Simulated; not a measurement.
Where the default PAW files enter, the runs use the earlier of the program's two default sets.

Input:

```
LiTaO3
1.0
    5.13396     0.00000     0.00000
    2.56698     4.83802     0.00000
    2.56698    -1.36200     4.23239
Li Ta O
2 2 6
Direct
  0.43356   0.84966   0.28322
  0.43356   0.34966   0.78322
  0.00109   0.99837   0.99946
  0.00109   0.49837   0.49946
  0.51896   0.70551   0.61431
  0.16122   0.70551   0.22447
  0.90880   0.70551   0.86673
  0.16122   0.20551   0.11431
  0.90880   0.20551   0.72447
  0.51896   0.20551   0.36673
```

Space group of this cell: R3c. The cell is taken as given; by PBEsol its mean pressure is -1.4 GPa.

Calculation: PBEsol (plane waves, PAW).

The current runs along the normal of the first two printed vectors; no spin-orbit coupling. Scaled by the factor s: all lengths (ions clamped). Meshes 8×8×8 and 8×6 across the current in all rows.

```json
[
 {"s": "0.98", "mean pressure (GPa)": "14.4", "slowest mid-gap decay constant κ (1/Å)": "0.402"},
 {"s": "1.00", "mean pressure (GPa)": "-1.4", "slowest mid-gap decay constant κ (1/Å)": "0.391"},
 {"s": "1.02", "mean pressure (GPa)": "-13.3", "slowest mid-gap decay constant κ (1/Å)": "?"}
]
```

Q: Take the slope of the slowest mid-gap decay constant κ against ln s from the two given rows, extrapolate to s = 1.02, and say what the run there gives.

A: Slope = (0.402 − 0.391) / ln 0.98 = -0.544 1/Å. The line gives 0.391 + (-0.544) × ln 1.02 = 0.380 1/Å. The run gives 0.381 1/Å, which agrees with the line within the rounding of the given values.
